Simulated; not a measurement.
## BeS, response to strain

Base system: BeS in the zinc blende structure (space group F-43m, No. 216; a = 4.8683 Å). Axes: x, y, z lie along the cube axes.

Strains are applied to the cell and any free atomic positions relax; under biaxial strain the out-of-plane vector relaxes too; under stress the whole cell relaxes.

The values are results of an electronic-structure code, r2SCAN, PAW, cutoff 500 eV, no spin-orbit coupling, earlier PAW set, not measurements.

```tsv
variant	space group	volume per atom	hole mass
base	F-43m (No. 216)	14.42 Å³	0.34, 0.57, 0.57 mₑ (at Γ)
biaxial strain −4.70 %, plane normal [001], relaxed out of plane	I-4m2 (No. 119)	13.56 Å³	–
biaxial strain +0.68 %, plane normal [001], relaxed out of plane	I-4m2 (No. 119)	14.54 Å³	0.34 mₑ out of plane, 0.56 mₑ in plane (at Γ)
isotropic strain −0.90 %	F-43m (No. 216)	14.04 Å³	0.34, 0.55, 0.55 mₑ (at Γ)
uniaxial strain ε_xx = −1.09 %	I-4m2 (No. 119)	14.27 Å³	0.34 mₑ along x, 0.55 mₑ across (at Γ)
uniaxial strain ε_yy = −5.85 %	I-4m2 (No. 119)	13.58 Å³	0.36 mₑ along y, 0.50 mₑ across (at Γ)
uniaxial strain ε_yy = −2.55 %	I-4m2 (No. 119)	14.05 Å³	0.35 mₑ along y, 0.53 mₑ across (at Γ)
uniaxial stress, 8 GPa compression along z	I-4m2 (No. 119)	14.03 Å³	0.35 mₑ along z, 0.52 mₑ across (at Γ)
uniaxial stress, 8 GPa tension along z	I-4m2 (No. 119)	14.84 Å³	–
uniaxial stress, 3 GPa compression along x	I-4m2 (No. 119)	14.28 Å³	0.35 mₑ along x, 0.54 mₑ across (at Γ)
```

The levels and masses belong to the bands next to the band gap. Effective masses come from finite differences of ±0.01 Å⁻¹. In the cubic rows (F-43m) three valence bands meet at Γ without spin-orbit coupling: the three hole masses are those of the three bands along a cube axis, not an anisotropy of the crystal. Beyond what the load breaks, stability against distortions was not tested.
